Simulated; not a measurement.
## Alloy series in InAs

Consider InAs in the zinc blende structure (space group F-43m, No. 216; a = 6.087 Å).

The other end (x = 1) is CdAs in the zinc blende structure (space group F-43m, No. 216; a hypothetical phase, not in the database extracts checked): 27.16 Å³/atom, gap zero; this end may not be an ambient phase.

Cd replaces a fraction x of In; each row is one arrangement (x, atoms in the cell, starting space group or random), fully relaxed.

Levels (PAW): PBEsol (420 eV, no spin-orbit coupling); r2SCAN (500 eV, no spin-orbit coupling).

Pressures by level, all at the geometries relaxed with PBEsol:

```json
[
 {"case": "base", "PBEsol": "0.0 GPa", "r2SCAN": "0.6 GPa"},
 {"case": "x(Cd) = 0.333, 6 atoms, P3m1", "PBEsol": "0.0 GPa", "r2SCAN": "0.9 GPa"},
 {"case": "x(Cd) = 0.333, 6 atoms, I-4m2", "PBEsol": "0.0 GPa", "r2SCAN": "0.9 GPa"},
 {"case": "x(Cd) = 0.5, 4 atoms, P-4m2", "PBEsol": "0.0 GPa", "r2SCAN": "1.0 GPa"},
 {"case": "x(Cd) = 0.667, 6 atoms, P3m1", "PBEsol": "0.0 GPa", "r2SCAN": "1.1 GPa"}
]
```

Single points use the geometry relaxed with PBEsol. Their cutoffs differ, which shifts pressures a little. Each cell is one ordered arrangement of few atoms, which overstates ordering effects compared with a random alloy. Stability against distortions was not tested. All final runs are without spin polarisation. An odd electron count without spin: CdIn2As3, CdAs and CdInAs2. The zero or small gap of InAs can change with the level of theory.
